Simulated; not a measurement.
# GaSe (P-6m2, No. 187)

Method: r²SCAN (plane waves, PAW).

Run with plane-wave cutoff 500 eV, 12×12×4 k mesh (along the axes of the cell as run), Fermi–Dirac smearing 0.05 eV, scalar-relativistic PAW data made under PBE.

Cell (relaxed at this level):

```
CELL_PARAMETERS angstrom
      3.77267     0.00000     0.00000
     -1.88634     3.26723     0.00000
      0.00000     0.00000    16.66277
ATOMIC_POSITIONS crystal
  Ga 0.00000 0.00000 0.07319
  Ga 0.00000 0.00000 0.92681
  Ga 0.66667 0.33333 0.42682
  Ga 0.66667 0.33333 0.57318
  Se 0.66667 0.33333 0.85764
  Se 0.66667 0.33333 0.14236
  Se 0.33333 0.66667 0.64236
  Se 0.33333 0.66667 0.35764
```

band gap: 1.58 eV (on the SCF k mesh)

Note: the cell comes from a level without a dispersion term, which matters for the spacing of layers, chains or molecules; the volume lies 6 % above that of the published cell; the cell has widely spaced layers and the level no dispersion term, so their spacing and the moduli can rest on weak binding.

Spin–orbit coupling is not included.

Computed values are for the static lattice.

It cost around 13 core-minutes (rough) of CPU time.

The program is a first-principles code.
